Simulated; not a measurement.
## HgSe under a change: biaxial strain +1.50 %, plane normal [001], relaxed out of plane

The parent structure is HgSe in the zinc blende structure (space group F-43m, No. 216; a = 6.1328 Å). Axes: x, y, z lie along the cube axes.

Now apply this change: biaxial strain +1.50 %, plane normal [001], relaxed out of plane (Cartesian); in-plane vectors clamped, the third vector and the atoms free.

All numbers come from PBEsol/PAW, no spin-orbit coupling. Settings: 9×9×9 k-points, 0.05 eV Fermi–Dirac smearing.

| quantity | base | changed | shift |
|---|---|---|---|
| volume per atom | 28.83 Å³ | 29.02 Å³ | +0.19 Å³ |
| shortest interatomic distance | 265.6 pm | 266.2 pm | +0.67 pm |
| energy relative to the base (free energy F) | 0 meV/atom | +1.5 meV/atom | +1.5 meV/atom |
| pressure (mean of the normal stresses, compression positive) | 0.0 GPa | -0.4 GPa | -0.4 GPa |
| band gap | zero | zero | – |
| out-of-plane strain (rough) | – | -2.29 % | – |

Final structure (turned so that z lies along the plane normal):

```yaml
crystal:
  lattice:
    - [4.40158, 0.00000, 0.00000]
    - [0.00000, 4.40158, 0.00000]
    - [2.20079, -2.20079, 2.99605]
  atoms:
    - { symbol: Hg, position: [0.00000, 0.00000, 0.00000] }
    - { symbol: Se, position: [0.75000, 0.75000, 0.50000] }
```

Without a gap, meshes like the base's 9×9×9 leave anisotropic stresses uncertain by several tenths of a GPa, and small strain energies with them. Spin-orbit coupling, missing from the scalar runs, can matter with Hg. Whether these cells are dynamically stable was not tested. All final runs are without spin polarisation. Gaps under 0.05 eV, about the width of the smearing, are given as zero. The zero gap of unstrained HgSe is a property of the material, a semimetal with inverted bands whose valence and conduction bands touch at Γ by cubic symmetry.
